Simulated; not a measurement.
End structure of the (115) surface of germanium, 2 pairs of surface atoms bonded, F on every dangling bond (bottom of the slab: built like the top, H on every dangling bond, free):

```yaml
crystal:
  lattice:
    - [8.14587, 0.00000, 0.00000]
    - [2.03647, 10.58180, 0.00000]
    - [0.00000, 0.00000, 30.00000]
  atoms:
    - { symbol: Ge, position: [0.09290, 0.00458, 0.32243] }
    - { symbol: Ge, position: [0.40455, 0.00210, 0.32226] }
    - { symbol: Ge, position: [0.43774, 0.21659, 0.34541] }
    - { symbol: Ge, position: [0.95436, 0.21909, 0.34622] }
    - { symbol: Ge, position: [0.18591, 0.63574, 0.35890] }
    - { symbol: Ge, position: [0.49843, 0.63220, 0.35924] }
    - { symbol: Ge, position: [0.52305, 0.85034, 0.38145] }
    - { symbol: Ge, position: [0.05096, 0.85255, 0.38139] }
    - { symbol: Ge, position: [0.18501, 0.26906, 0.39244] }
    - { symbol: Ge, position: [0.68581, 0.25184, 0.38900] }
    - { symbol: Ge, position: [0.62730, 0.47710, 0.41719] }
    - { symbol: Ge, position: [0.13052, 0.48894, 0.41853] }
    - { symbol: Ge, position: [0.27643, 0.89545, 0.43124] }
    - { symbol: Ge, position: [0.77860, 0.88385, 0.42456] }
    - { symbol: Ge, position: [0.72384, 0.10676, 0.45438] }
    - { symbol: Ge, position: [0.22017, 0.11787, 0.45608] }
    - { symbol: Ge, position: [0.37037, 0.51852, 0.46452] }
    - { symbol: Ge, position: [0.87037, 0.51852, 0.46452] }
    - { symbol: Ge, position: [0.81481, 0.74074, 0.49223] }
    - { symbol: Ge, position: [0.31481, 0.74074, 0.49223] }
    - { symbol: Ge, position: [0.46296, 0.14815, 0.50147] }
    - { symbol: Ge, position: [0.96296, 0.14815, 0.50147] }
    - { symbol: Ge, position: [0.90741, 0.37037, 0.52918] }
    - { symbol: Ge, position: [0.40741, 0.37037, 0.52918] }
    - { symbol: Ge, position: [0.55363, 0.78218, 0.53925] }
    - { symbol: Ge, position: [0.05714, 0.77425, 0.53728] }
    - { symbol: Ge, position: [0.00111, 0.99548, 0.56374] }
    - { symbol: Ge, position: [0.49911, 0.00443, 0.56880] }
    - { symbol: Ge, position: [0.64835, 0.41229, 0.57607] }
    - { symbol: Ge, position: [0.14801, 0.40334, 0.57503] }
    - { symbol: Ge, position: [0.09228, 0.62388, 0.60076] }
    - { symbol: Ge, position: [0.59210, 0.63551, 0.60431] }
    - { symbol: Ge, position: [0.75043, 0.03718, 0.61318] }
    - { symbol: Ge, position: [0.23141, 0.03637, 0.61316] }
    - { symbol: Ge, position: [0.09380, 0.25467, 0.63480] }
    - { symbol: Ge, position: [0.77604, 0.25709, 0.63446] }
    - { symbol: Ge, position: [0.83822, 0.67141, 0.64797] }
    - { symbol: Ge, position: [0.32568, 0.67023, 0.64750] }
    - { symbol: Ge, position: [0.18738, 0.88603, 0.67354] }
    - { symbol: Ge, position: [0.87051, 0.88721, 0.67394] }
    - { symbol: H, position: [0.03639, 0.96856, 0.27543] }
    - { symbol: H, position: [0.47785, 0.96590, 0.27514] }
    - { symbol: H, position: [0.41590, 0.30652, 0.30425] }
    - { symbol: H, position: [0.93163, 0.30968, 0.30525] }
    - { symbol: H, position: [0.13031, 0.59756, 0.31203] }
    - { symbol: H, position: [0.56764, 0.59841, 0.31150] }
    - { symbol: F, position: [0.16556, 0.29369, 0.68728] }
    - { symbol: F, position: [0.68848, 0.29372, 0.68753] }
    - { symbol: F, position: [0.86831, 0.55464, 0.69029] }
    - { symbol: F, position: [0.35284, 0.55921, 0.69144] }
    - { symbol: F, position: [0.25833, 0.92901, 0.72563] }
    - { symbol: F, position: [0.77956, 0.93053, 0.72616] }
```

Set-up: 52 atoms, 14.0 Å thick at the start with caps and adatoms (thin: gaps and levels are the slab's own); mesh 4x3x1; 0.025 eV smearing; dipole correction on; 8 atoms held, the rest relaxed; no symmetry held; no spin, no spin-orbit, no U. It is one candidate, not shown to be the stable structure of the face.

What gap of the slab on its k-mesh does PBE run with an electronic-structure code give?

0.90 eV

Estimate the highest filled level below the top vacuum level that PBE returns for this input.

7.11 eV
